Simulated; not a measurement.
Consider Os in the hcp (Mg type) structure (space group P6_3/mmc, No. 194; relaxed with 0.1 eV smearing).

```
Os
1.0
    2.75433     0.00000     0.00000
   -1.37717     2.38532     0.00000
    0.00000     0.00000     4.34739
Os
2
Cartesian
  1.37717   0.79511   3.26054
  0.00000   1.59021   1.08685
```

Cartesian axes are those of the cell as printed.

Computed with PBE, PAW, 420 eV (no spin-orbit coupling).

Before the change:

```
Item       Result
--------  -------
Pressure  0.0 GPa
```

The change: a pure shear with ε_xz = ε_zx = 0.0114; the atoms relax in the strained cell.

**Question.** Predict the new energy relative to the base and pressure.

**Answer.** The energy rises by 5.9 meV/atom; the pressure (mean of the normal stresses, compression positive) goes from zero to 0.2 GPa.

Whether these cells are dynamically stable was not tested. All final runs are without spin polarisation.
